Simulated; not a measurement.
Starting structure for the (112) surface of germanium, 1 pair of surface atoms bonded, H on 5 of 6 dangling bonds, none on a paired Ge at depth 0.0 Å (bottom of the slab: built like the top, H on every dangling bond, free).

```xyz
51
Lattice="8.1459 0.0000 0.0000 0.0000 9.9766 0.0000 0.0000 0.0000 30.0000" Properties=species:S:1:pos:R:3 pbc="T T T"
Ge     0.7885     0.0000     9.7091
Ge     3.2845     0.0000     9.7091
Ge     0.0000     2.4942     9.7091
Ge     4.0729     2.4942     9.7091
Ge     2.0365     3.3255    10.8849
Ge     6.1094     3.3255    10.8849
Ge     2.0365     5.8197    10.8849
Ge     6.1094     5.8197    10.8849
Ge     4.0729     6.6511    12.0606
Ge     0.0000     6.6511    12.0606
Ge     4.0729     9.1452    12.0606
Ge     0.0000     9.1452    12.0606
Ge     6.1094     0.0000    13.2364
Ge     2.0365     0.0000    13.2364
Ge     6.1094     2.4942    13.2364
Ge     2.0365     2.4942    13.2364
Ge     0.0000     3.3255    14.4121
Ge     4.0729     3.3255    14.4121
Ge     0.0000     5.8197    14.4121
Ge     4.0729     5.8197    14.4121
Ge     2.0365     6.6511    15.5879
Ge     6.1094     6.6511    15.5879
Ge     2.0365     9.1452    15.5879
Ge     6.1094     9.1452    15.5879
Ge     4.0729     0.0000    16.7636
Ge     0.0000     0.0000    16.7636
Ge     4.0729     2.4942    16.7636
Ge     0.0000     2.4942    16.7636
Ge     6.1094     3.3255    17.9394
Ge     2.0365     3.3255    17.9394
Ge     6.1094     5.8197    17.9394
Ge     2.0365     5.8197    17.9394
Ge     0.0000     6.6511    19.1151
Ge     4.0729     6.6511    19.1151
Ge     0.0000     9.1452    19.1151
Ge     4.0729     9.1452    19.1151
Ge     2.0365     0.0000    20.2909
Ge     6.1094     0.0000    20.2909
Ge     2.8249     2.4942    20.2909
Ge     5.3209     2.4942    20.2909
H      0.3365     9.4112     8.3159
H      3.7365     9.4112     8.3159
H      0.0000     3.0175     8.2289
H      4.0729     3.0175     8.2289
H      2.0365     6.3430     9.4047
H      6.1094     6.3430     9.4047
H      0.0000     6.1277    20.5953
H      4.0729     6.1277    20.5953
H      2.0365     9.4533    21.7711
H      6.1094     9.4533    21.7711
H      5.7729     3.0595    21.6841
```

Calculation: PBE (plane waves to 420 eV, PAW).

Model: 51-atom slab, 13.5 Å thick at the start with caps and adatoms (thin: gaps and levels are the slab's own), 4x3x1 mesh, Fermi-Dirac 0.025 eV, dipole correction, 8 atoms held, the rest relaxed; no symmetry held; spin-polarised, no spin-orbit, no U. Held atoms (counted from 1): 17, 18, 19, 20, 21, 22, 23, 24.

Task: Which atoms move most when this structure relaxes, how far, and what energy is gained?

Result: the energy falls by 0.78 eV. The run ends with a moment of 1.0 μB a cell, that of the one unpaired electron left by the missing H. In PBE it lies 0.01 eV a 1x1 cell over the lowest computed structure of the same composition (1 pair of surface atoms bonded, H on 5 of 6 dangling bonds, none on a one-bond Ge at depth 0.0 Å). Moves over a fifth of the largest (Å, atoms counted from 1):

| atom | Δx | Δy | Δz |
|---|---|---|---|
| H51 | 0.13 | 0.16 | -0.33 |
| H42 | 0.09 | -0.17 | 0.33 |
| H41 | -0.08 | -0.17 | 0.32 |
| Ge2 | 0.02 | 0.09 | 0.16 |
| Ge40 | 0.04 | -0.10 | -0.15 |
| Ge1 | -0.02 | 0.09 | 0.15 |
| H49 | 0.08 | -0.01 | -0.10 |
| H44 | -0.08 | -0.05 | 0.07 |
| Ge4 | -0.08 | -0.03 | 0.07 |
| Ge5 | 0.00 | 0.10 | 0.05 |
| Ge37 | 0.07 | 0.04 | -0.07 |
| H43 | 0.08 | -0.05 | 0.06 |
| Ge3 | 0.08 | -0.03 | 0.06 |
| Ge36 | 0.01 | -0.08 | -0.05 |
| Ge39 | -0.04 | -0.05 | -0.08 |
| H50 | -0.07 | 0.03 | -0.06 |
| Ge6 | 0.01 | -0.09 | -0.03 |
| Ge7 | 0.00 | 0.05 | 0.07 |
| Ge34 | 0.00 | -0.05 | -0.07 |
| Ge38 | -0.06 | 0.02 | -0.05 |
| Ge35 | 0.00 | 0.08 | 0.02 |
| H48 | -0.01 | -0.02 | -0.08 |

Path of the relaxation:

```
step  E − E_final (eV)  largest force component (eV/Å)
----  ----------------  ------------------------------
1                0.782                           0.829
2                0.096                           0.374
3                0.015                           0.095
4                0.008                           0.069
5                0.000                           0.020
```
